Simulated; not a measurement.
The parent structure is MgSe in the rock salt structure (space group Fm-3m, No. 225).

```yaml
crystal:
  lattice:
    - [0.00000, 2.73618, 2.73618]
    - [2.73618, 0.00000, 2.73618]
    - [2.73618, 2.73618, 0.00000]
  atoms:
    - { symbol: Mg, position: [0.00000, 0.00000, 0.00000] }
    - { symbol: Se, position: [0.50000, 0.50000, 0.50000] }
```

Cartesian axes are those of the cell as printed.

Level of theory: r2SCAN (plane waves to 500 eV, PAW, no SOC).

Strains are applied to the cell and any free atomic positions relax.

One change was made to it. Results:

| quantity | base | after |
|---|---|---|
| energy relative to the base (free energy F) | 0 meV/atom | +3.6 meV/atom |
| smallest direct gap | 3.44 eV | 3.25 eV |
| band gap | 2.48 eV | 2.27 eV |

**Question.** Which of these changes matches the shifts?
(A) tensor shear ε_xy = +1.71 %
(B) tensor shear ε_xy = +0.29 %
(C) tensor shear ε_xy = +1.14 %
(D) tensor shear ε_xy = +0.57 %

**Answer.** A, tensor shear ε_xy = +1.71 %. For comparison, the band gap in the other runs: tensor shear ε_xy = +0.57 % gives 2.42 eV; tensor shear ε_xy = +0.29 % gives 2.45 eV; tensor shear ε_xy = +1.14 % gives 2.35 eV.

Stability against distortions was not tested.

The program is a code for electronic structure.
